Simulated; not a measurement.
Take ZnS in the wurtzite structure (space group P6_3mc, No. 186; a = 3.845 Å, c = 6.306 Å) as the base. Axes: x lies along a and z along c of the hexagonal cell.

Structures relaxed with PBE, no SOC, earlier PAW set.

Base:

Simulated powder pattern, Cu Kα1, λ = 1.54056 Å (kinematic, ideal powder, no thermal factors, no anomalous dispersion; the 14 strongest lines at most, above 2 %, up to 2θ = 90°):

```
2θ (°)  I/Imax (%)    hkl
------  ----------  -----
26.75           91  (100)
28.28           58  (002)
30.33          100  (101)
39.32           35  (102)
47.24           71  (110)
51.36           72  (103)
55.11           11  (200)
55.97           48  (112)
57.17           16  (201)
72.34           24  (203)
75.47          8.1  (210)
77.23           12  (211)
81.55           17  (105)
87.89           11  (300)
```

Modification: uniaxial strain ε_xx = +1.40 %, all other strain components held at zero, atoms relaxed at fixed cell.

After the change:

Simulated powder pattern, Cu Kα1, λ = 1.54056 Å (kinematic, ideal powder, no thermal factors, no anomalous dispersion; the 14 strongest lines at most, above 2 %, up to 2θ = 90°):

| 2θ (°) | I/Imax (%) | hkl |
|---|---|---|
| 26.47 | 92 | (100) |
| 26.75 | 46 | (010) |
| 28.28 | 88 | (002) |
| 30.08 | 100 | (101) |
| 30.33 | 50 | (011) |
| 39.12 | 36 | (102) |
| 39.32 | 18 | (012) |
| 46.55 | 37 | (2 -1 0) |
| 47.07 | 71 | (110) |
| 51.20 | 72 | (103) |
| 51.36 | 35 | (013) |
| 55.36 | 25 | (2 -1 2) |
| 55.82 | 48 | (112) |
| 71.81 | 24 | (203) |

The indices refer to the base's conventional cell; one index is shown for lines that coincide. The space group is now Cmc2_1 (No. 36).

Stability against distortions was not tested.
